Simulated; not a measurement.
Consider a periodic stack without vacuum, NiGe (0 0 1) on silicon (0 0 1), B on 4 of 4 substrate sites at each interface (film strained to the substrate, started from cuts of the bulks and a machine-learned relaxation; slabs Si40B8 and Ni24Ge24, which can lie off the formulas): substrate slab Si40B8, film Ni24Ge24, surface cells [[0, -1], [4, 1]] and [[1, 0], [1, 3]], film strained by +1.5 and +4.6 %, outermost planes Si/Si and Ge/Ge as cut, which need not be the usual terminations and can put a slab off its formula. Its start:

```xyz
96
Lattice="5.4700 0.0000 0.0662 5.4700 10.9400 0.0417 1.2795 -0.0612 26.5524" Properties=species:S:1:pos:R:3 pbc="T T T"
Si     5.6519    -0.0748     1.6346
Si     2.8481     2.5921     1.6758
Si     5.5763     5.2742     1.3665
Si     8.2721     8.1814     1.3963
B      1.6590     1.1365     0.7733
B      4.1223     3.9616     0.8819
B      6.8903     6.7151     0.5543
B      9.7042     9.6515     0.8698
Si     2.8197    -0.1275     4.3089
Si     5.5627     2.6654     4.3527
Si     8.2824     5.3994     4.2637
Si     5.5271     8.0625     4.2326
Si     4.2459     1.2521     3.0361
Si     6.8855     4.0349     2.9452
Si     4.1875     6.7418     2.7424
Si     6.9683     9.4293     2.9632
Si     5.4897    -0.1210     7.0418
Si     2.7562     2.6385     7.0086
Si     5.4918     5.3657     7.0204
Si     8.2247     8.0789     7.0429
Si     1.4216     1.2536     5.6420
Si     4.1265     4.0211     5.6404
Si     6.8789     6.7190     5.6381
Si     9.6329     9.4290     5.6956
Si     2.6918    -0.1175     9.7172
Si     5.4231     2.6464     9.7712
Si     8.1779     5.3555     9.8264
Si     5.4567     8.0555     9.7572
Si     4.0932     1.2584     8.3844
Si     6.8301     3.9982     8.4218
Si     4.0937     6.7104     8.3763
Si     6.8281     9.4384     8.3909
Si     5.3364    -0.1189    12.3922
Si     2.6140     2.6333    12.4419
Si     5.3984     5.3212    12.6496
Si     8.1648     8.0414    12.5162
Si     1.2931     1.2595    11.0507
Si     4.0522     4.0054    11.1684
Si     6.7719     6.6756    11.1972
Si     9.4911     9.4114    11.1128
B      2.4373    -0.0232    14.5989
B      5.3356     2.4083    14.6091
B      8.1462     5.3344    14.9040
B      5.4560     8.0770    14.5180
Si     3.9182     1.1896    13.7992
Si     6.7700     3.8784    14.0721
Si     4.0005     6.7755    14.0197
Si     6.7176     9.4639    13.7298
Ni     5.4139     1.3661    19.2874
Ni     5.5125     5.0769    19.4255
Ni     5.4412     8.8409    19.3793
Ni     5.4725     3.3737    16.3102
Ni     5.2932     6.9672    17.6137
Ni    10.7589    10.5221    17.3917
Ni     2.7462     3.7515    16.0658
Ni     8.5477     6.7468    16.2839
Ni     8.2229    10.5410    16.5859
Ni     2.6726     1.7307    19.5837
Ni     8.1646     4.7747    19.8111
Ni     8.1693     8.7805    20.0020
Ge     6.3591     1.0005    15.7548
Ge     6.4335     5.5573    16.1217
Ge     6.4892     8.6133    16.2050
Ge     4.4029     3.1942    20.3963
Ge     9.6878     6.8975    20.4407
Ge     9.6229    10.6370    20.5199
Ge     6.8377     3.2606    18.3126
Ge     7.1386     6.8706    19.0121
Ge     7.0851    10.6392    18.7961
Ge     3.8364     1.6696    17.3905
Ge     3.9176     4.9960    17.6773
Ge     9.1842     8.7108    17.7183
Ni     5.5365     1.4340    24.6222
Ni     5.5357     4.9989    24.3622
Ni    10.8287     8.6032    25.7301
Ni     5.3441     3.1251    22.6033
Ni     5.2679     6.8607    22.5457
Ni    10.8553    10.5839    22.7396
Ni     8.0984     3.1752    22.0310
Ni     8.0981     7.1727    22.2196
Ni     8.1285    10.2191    22.3775
Ni     2.6030     1.4315    25.3836
Ni     7.8093     5.2470    25.6943
Ni     8.1126     8.2249    25.8790
Ge     6.6392     1.3233    21.5124
Ge     6.5670     5.0470    21.5969
Ge     6.3903     8.7509    21.5818
Ge     4.3673     3.3339    25.7544
Ge     9.9171     6.4068    25.9647
Ge     9.9417    10.9723    26.2634
Ge     7.1038     3.2500    24.3124
Ge     6.8813     6.9910    24.2890
Ge     6.9813    10.3032    24.5664
Ge     3.7180     1.3103    23.1734
Ge     3.6045     5.0855    23.0735
Ge     9.4360     8.6890    23.7209
```

The start was prepared with a machine-learned potential, and the result is one local minimum, with the in-plane cell held and forces under 0.04 eV/Å; the film can end far from its bulk form.

The numbers are results of PBE (plane waves to 420 eV, PAW), not measurements. Scalar-relativistic, without spin–orbit coupling; the runs are not spin-polarised; PBE gaps are too small against experiment. Its k-point mesh 5×3×1, Fermi–Dirac width 0.05 eV.

Predict the relaxed interface.


```
Item                                                                                                                                                                                  Result
--------------------------------------------------------------------------------  ----------------------------------------------------------------------------------------------------------
interface area                                                                                                                                                                       59.8 Å²
period                                                                                                                                                                               26.54 Å
heights between the nearest atoms of the two slabs at the two interfaces                                                                                                     0.73 and 0.69 Å
B–Ni contacts across the interfaces within 1.22 times the sum of covalent radii                                                                                              10, mean 2.07 Å
B–Ge contacts across the interfaces within 1.22 times the sum of covalent radii                                                                                               8, mean 2.13 Å
Ni–Si contacts across the interfaces within 1.22 times the sum of covalent radii                                                                                              4, mean 2.56 Å
Ge–Si contacts across the interfaces within 1.22 times the sum of covalent radii                                                                                              2, mean 2.69 Å
estimate of the barrier                                                           withheld, since the Fermi level falls at or inside a band of the host, which a slab this thin can't settle
```
